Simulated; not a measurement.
We look at the energy of the reaction as written. Reaction: cell B + 3/2 O2 (gas) → cell A. A negative value means that the right-hand side lies lower.

Cell A: a periodic stack of composition Zn18Pt16O21, 10.68 g/cm³, strained in plane, with a, b and their angle held at those of ZnO (wurtzite, P6₃mc); metallic (partly filled levels) with PBE; spin state with PBE: run without spin, k-point mesh 8×8×2.
```yaml
crystal:
  lattice:
    - [5.63730, 0.00000, 0.00000]
    - [2.81865, 4.88204, 0.00000]
    - [0.00000, 0.00000, 26.18243]
  atoms:
    - { symbol: Pt, position: [0.48910, 0.99728, 0.99658] }
    - { symbol: Pt, position: [0.83195, 0.32862, 0.07909] }
    - { symbol: Pt, position: [0.16215, 0.66414, 0.16461] }
    - { symbol: Pt, position: [0.52495, 0.99711, 0.25288] }
    - { symbol: Pt, position: [0.51362, 0.48910, 0.99658] }
    - { symbol: Pt, position: [0.83943, 0.83195, 0.07909] }
    - { symbol: Pt, position: [0.17370, 0.16215, 0.16461] }
    - { symbol: Pt, position: [0.47794, 0.52495, 0.25288] }
    - { symbol: Pt, position: [0.00000, 0.00000, 0.96770] }
    - { symbol: Pt, position: [0.33333, 0.33333, 0.08131] }
    - { symbol: Pt, position: [0.66667, 0.66667, 0.16605] }
    - { symbol: Pt, position: [0.00000, 0.00000, 0.24638] }
    - { symbol: Pt, position: [0.99728, 0.51362, 0.99658] }
    - { symbol: Pt, position: [0.32862, 0.83943, 0.07909] }
    - { symbol: Pt, position: [0.66414, 0.17370, 0.16461] }
    - { symbol: Pt, position: [0.99711, 0.47794, 0.25288] }
    - { symbol: Zn, position: [0.33834, 0.66155, 0.85658] }
    - { symbol: Zn, position: [0.66716, 0.33294, 0.75631] }
    - { symbol: O, position: [0.34758, 0.65113, 0.33287] }
    - { symbol: O, position: [0.66934, 0.33107, 0.83230] }
    - { symbol: Zn, position: [0.33580, 0.66404, 0.45512] }
    - { symbol: Zn, position: [0.68010, 0.32069, 0.35474] }
    - { symbol: O, position: [0.33392, 0.66604, 0.53103] }
    - { symbol: O, position: [0.66988, 0.33031, 0.43074] }
    - { symbol: Zn, position: [0.33349, 0.66648, 0.65591] }
    - { symbol: Zn, position: [0.66718, 0.33285, 0.55551] }
    - { symbol: O, position: [0.33364, 0.66628, 0.73189] }
    - { symbol: O, position: [0.66685, 0.33317, 0.63146] }
    - { symbol: O, position: [0.31797, 0.67402, 0.93077] }
    - { symbol: Zn, position: [0.00010, 0.33834, 0.85658] }
    - { symbol: Zn, position: [0.33294, 0.99990, 0.75631] }
    - { symbol: O, position: [0.00128, 0.34758, 0.33287] }
    - { symbol: O, position: [0.33107, 0.99959, 0.83230] }
    - { symbol: Zn, position: [0.00015, 0.33580, 0.45512] }
    - { symbol: Zn, position: [0.32069, 0.99920, 0.35474] }
    - { symbol: O, position: [0.00004, 0.33392, 0.53103] }
    - { symbol: O, position: [0.33031, 0.99981, 0.43074] }
    - { symbol: Zn, position: [0.00003, 0.33349, 0.65591] }
    - { symbol: Zn, position: [0.33285, 0.99997, 0.55551] }
    - { symbol: O, position: [0.00009, 0.33364, 0.73189] }
    - { symbol: O, position: [0.33317, 0.99998, 0.63146] }
    - { symbol: O, position: [0.00800, 0.31797, 0.93077] }
    - { symbol: Zn, position: [0.66155, 0.00010, 0.85658] }
    - { symbol: Zn, position: [0.99990, 0.66716, 0.75631] }
    - { symbol: O, position: [0.65113, 0.00128, 0.33287] }
    - { symbol: O, position: [0.99959, 0.66934, 0.83230] }
    - { symbol: Zn, position: [0.66404, 0.00015, 0.45512] }
    - { symbol: Zn, position: [0.99920, 0.68010, 0.35474] }
    - { symbol: O, position: [0.66604, 0.00004, 0.53103] }
    - { symbol: O, position: [0.99981, 0.66988, 0.43074] }
    - { symbol: Zn, position: [0.66648, 0.00003, 0.65591] }
    - { symbol: Zn, position: [0.99997, 0.66718, 0.55551] }
    - { symbol: O, position: [0.66628, 0.00009, 0.73189] }
    - { symbol: O, position: [0.99998, 0.66685, 0.63146] }
    - { symbol: O, position: [0.67402, 0.00800, 0.93077] }
```

Cell B: a periodic stack of composition Zn18Pt16O18, 11.05 g/cm³, strained in plane, with a, b and their angle held at those of ZnO (wurtzite, P6₃mc); metallic (partly filled levels) with PBE; spin state with PBE: run without spin, k-point mesh 8×8×2.
```
CELL_PARAMETERS angstrom
      5.63730     0.00000     0.00000
      2.81865     4.88204     0.00000
      0.00000     0.00000    25.04331
ATOMIC_POSITIONS crystal
  Pt 0.49886 0.00025 0.00594
  Pt 0.83693 0.33163 0.09593
  Pt 0.15925 0.66280 0.18481
  Pt 0.51866 0.99964 0.27633
  Pt 0.50089 0.49886 0.00594
  Pt 0.83144 0.83693 0.09593
  Pt 0.17796 0.15925 0.18481
  Pt 0.48169 0.51866 0.27633
  Pt 0.00000 0.00000 0.00094
  Pt 0.33333 0.33333 0.09683
  Pt 0.66667 0.66667 0.18561
  Pt 0.00000 0.00000 0.26985
  Pt 0.00025 0.50089 0.00594
  Pt 0.33163 0.83144 0.09593
  Pt 0.66280 0.17796 0.18481
  Pt 0.99964 0.48169 0.27633
  Zn 0.32455 0.67526 0.91102
  Zn 0.66560 0.33445 0.80358
  O  0.34694 0.65289 0.35985
  O  0.66237 0.33783 0.88253
  Zn 0.33564 0.66433 0.48822
  Zn 0.67861 0.32145 0.38315
  O  0.33385 0.66614 0.56734
  O  0.66957 0.33046 0.46238
  Zn 0.33322 0.66678 0.69844
  Zn 0.66707 0.33293 0.59333
  O  0.33252 0.66744 0.77761
  O  0.66662 0.33338 0.67247
  Zn 0.00019 0.32455 0.91102
  Zn 0.33445 0.99995 0.80358
  O  0.00017 0.34694 0.35985
  O  0.33783 0.99980 0.88253
  Zn 0.00002 0.33564 0.48822
  Zn 0.32145 0.99994 0.38315
  O  0.00001 0.33385 0.56734
  O  0.33046 0.99997 0.46238
  Zn 0.00001 0.33322 0.69844
  Zn 0.33293 0.00000 0.59333
  O  0.00004 0.33252 0.77761
  O  0.33338 0.99999 0.67247
  Zn 0.67526 0.00019 0.91102
  Zn 0.99995 0.66560 0.80358
  O  0.65289 0.00017 0.35985
  O  0.99980 0.66237 0.88253
  Zn 0.66433 0.00002 0.48822
  Zn 0.99994 0.67861 0.38315
  O  0.66614 0.00001 0.56734
  O  0.99997 0.66957 0.46238
  Zn 0.66678 0.00001 0.69844
  Zn 0.00000 0.66707 0.59333
  O  0.66744 0.00004 0.77761
  O  0.99999 0.66662 0.67247
```

Reference: an isolated O2 molecule (triplet) in a box of 11 × 11 × 13 Å.

All numbers come from an electronic-structure code, plane waves with PAW, the program's default PAW set, cutoff 420 eV, 500 eV for r2SCAN. The structures are at rest with PBE+D3(BJ), within the held lattices; other levels are single points on them. Neutral cells; Fermi-Dirac smearing of at most 0.10 eV in the solids, energies taken to zero width. The lattices are those relaxed with PBE+D3(BJ) or held as stated, so at other levels the solids can be strained, which adds to the spread. Larger cells are relaxed from a start prepared with the learned potential CHGNet, on a coarser mesh till forces fall under 0.03 eV/Å, which some starts already meet. A dispersion term (D3(BJ), or D4 for r2SCAN) was computed beside these levels and is taken off wherever the name lacks it. The PAW files were made for PBE and serve at the other functionals too. Space groups of crystals are read within 0.01 Å. Static lattices, no vibrational contributions. No structure search was made; lower ones may exist. The runs are scalar-relativistic, without spin-orbit coupling. No correction for cell size. Cell A has symmetry P3 within 0.02 Å and got no random move, so less symmetric positions, which may lie lower, weren't tried. Cell B has symmetry P3 within 0.02 Å and got no random move, so less symmetric positions, which may lie lower, weren't tried.

Levels: PBE, PBE+D3(BJ), RPBE, r2SCAN, r2SCAN+D4.

At which levels does the right-hand side lie lower?

downhill: PBE (-0.92), PBE+D3(BJ) (-0.86), RPBE (-0.23), r2SCAN (-1.48), r2SCAN+D4 (-1.57) (values in eV; within 0.05 eV of zero counts as too close to call). The levels shown span 1.34 eV, from r2SCAN+D4 (-1.57) to RPBE (-0.23).
